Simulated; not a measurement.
A 130-atom cell of B vacancy + 3 H in bulk hexagonal BN (AA'), charge −1, off equilibrium (a step of a relaxation). Computed with PBE-D3(BJ), PAW (plane waves to 420 eV). 2×2×2 Γ-centred k-points, spin-polarised from a moment of 1 μB, which is lost: the relaxation ends without a moment, the odd electron in a partly filled band instead of a localised spin. The relaxation began from the geometry relaxed at the charge before, with small random moves. Other starts of this defect can end lower.

```
130
Lattice="10.026 0.000 0.000 -5.013 8.683 0.000 0.000 0.000 13.242" Properties=species:S:1:pos:R:3 pbc="T T T"
B      1.274     0.687     4.985
N     -0.015     1.457     5.015
N      1.395     0.638     1.684
B     -0.004     1.445     8.281
B      1.281     0.723    11.593
N      0.021     1.451    11.595
N      1.252     0.727     8.283
B     -1.268     3.614     1.513
B      0.003     2.880     4.950
N     -1.259     3.600     4.986
N     -0.017     2.997     1.184
B     -1.259     3.618     8.278
B      0.018     2.915    11.483
N     -1.245     3.636    11.509
N      0.002     2.899     8.269
B     -2.497     5.780     1.729
B     -1.261     5.045     4.976
N     -2.519     5.777     4.989
N     -1.252     5.040     1.683
B     -2.509     5.794     8.275
B     -1.243     5.088    11.546
N     -2.498     5.806    11.576
N     -1.250     5.064     8.274
B     -3.731     7.896     1.729
B     -2.520     7.216     4.986
N     -3.768     7.942     5.011
N     -2.454     7.198     1.698
B     -3.759     7.964     8.279
B     -2.498     7.258    11.576
N     -3.755     7.977    11.587
N     -2.507     7.232     8.283
B      2.527     1.460     1.569
B      3.753     0.706     4.980
N      2.495     1.436     4.972
N      3.779     0.688     1.614
B      2.503     1.452     8.277
B      3.771     0.747    11.568
N      2.519     1.465    11.545
N      3.764     0.724     8.275
B      1.299     3.633     1.449
B      2.494     2.873     4.965
N      1.240     3.605     4.958
N      2.530     2.901     1.515
B      1.252     3.623     8.274
B      2.517     2.918    11.534
N      1.266     3.635    11.511
N      2.506     2.901     8.269
B      0.013     5.781     1.660
B      1.246     5.052     4.969
N     -0.009     5.775     4.978
N      1.251     5.093     1.605
B     -0.001     5.794     8.277
B      1.265     5.088    11.542
N      0.014     5.809    11.552
N      1.255     5.069     8.276
B     -1.230     7.944     1.655
B     -0.013     7.221     4.979
N     -1.266     7.943     4.986
N      0.017     7.230     1.663
B     -1.253     7.965     8.280
B      0.006     7.251    11.576
N     -1.243     7.975    11.580
N     -0.006     7.237     8.277
B      5.033     1.441     1.583
B      6.250     0.705     5.016
N      5.003     1.436     4.985
N      6.296     0.728     1.595
B      5.013     1.443     8.279
B      6.276     0.742    11.574
N      5.022     1.464    11.574
N      6.266     0.721     8.287
B      3.770     3.615     1.583
B      5.004     2.882     4.981
N      3.751     3.605     4.972
N      5.027     2.892     1.616
B      3.763     3.619     8.271
B      5.023     2.915    11.559
N      3.771     3.633    11.549
N      5.008     2.892     8.275
B      2.518     5.784     1.661
B      3.752     5.051     4.991
N      2.493     5.769     4.985
N      3.772     5.064     1.657
B      2.510     5.788     8.278
B      3.769     5.086    11.564
N      2.517     5.812    11.565
N      3.760     5.071     8.276
B      1.265     7.950     1.664
B      2.490     7.217     5.020
N      1.248     7.942     5.005
N      2.500     7.190     1.696
B      1.251     7.960     8.277
B      2.521     7.255    11.585
N      1.266     7.980    11.579
N      2.502     7.238     8.290
B      7.508     1.466     1.759
B      8.753     0.717     5.005
N      7.512     1.433     5.044
N      8.621     0.657     2.113
B      7.522     1.452     8.284
B      8.766     0.772    11.587
N      7.533     1.466    11.575
N      8.774     0.727     8.282
B      6.275     3.609     1.661
B      7.504     2.878     5.004
N      6.255     3.606     4.989
N      7.547     2.861     1.675
B      6.260     3.617     8.278
B      7.527     2.912    11.554
N      6.273     3.637    11.560
N      7.518     2.901     8.278
B      5.019     5.788     1.730
B      6.251     5.049     4.995
N      5.007     5.771     5.003
N      6.276     5.055     1.695
B      5.012     5.795     8.282
B      6.272     5.086    11.578
N      5.021     5.812    11.585
N      6.266     5.071     8.283
B      3.766     7.972     1.885
B      5.000     7.218     5.016
N      3.747     7.946     5.049
N      5.007     7.206     1.848
B      3.753     7.958     8.285
B      5.026     7.256    11.595
N      3.766     7.977    11.600
N      5.006     7.237     8.288
H      0.495     1.168     1.686
H     -0.094     2.155     0.658
H     -0.685     1.170     2.639
```

Task: Which atoms (counted from 1) feel the largest forces, and how much energy is released by the end of this relaxation?

Result: 
```tsv
atom	Fx	Fy	Fz	size (eV/Å)
B120	-1.16	-2.45	-0.21	2.72
N3	-2.39	0.76	-0.15	2.51
N91	1.00	2.22	0.16	2.44
N99	1.44	1.33	0.62	2.05
N107	-0.89	1.75	-0.30	1.98
N51	1.01	-1.69	0.13	1.97
```
Relaxation lowers the energy by 0.89 eV.
